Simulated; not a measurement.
**Tl under a change: biaxial strain −1.50 %, plane normal [001], relaxed out of plane**

Consider Tl in the hcp (Mg type) structure (space group P6_3/mmc, No. 194; a = 3.476 Å, c = 5.472 Å; relaxed with 0.1 eV smearing). Axes: x lies along a and z along c of the hexagonal cell.

The change: biaxial strain −1.50 %, plane normal [001], relaxed out of plane (Cartesian); in-plane vectors clamped, the third vector and the atoms free.

The values are results of plane-wave PAW DFT at the PBEsol level (unnamed code 420 eV), no spin-orbit coupling, not measurements. k-mesh 19×19×11 (Γ-centred); smearing 0.1 eV (Fermi–Dirac).

The shortest interatomic distance goes up by 0.021 Å, from 3.393 Å to 3.414 Å and the pressure (mean of the normal stresses, compression positive) goes from zero to 0.4 GPa. The band gap is still zero and the out-of-plane strain is +1.76 %. The mean in-plane stress (compression positive) amounts to +0.6 GPa.

No phonon test of stability was made.
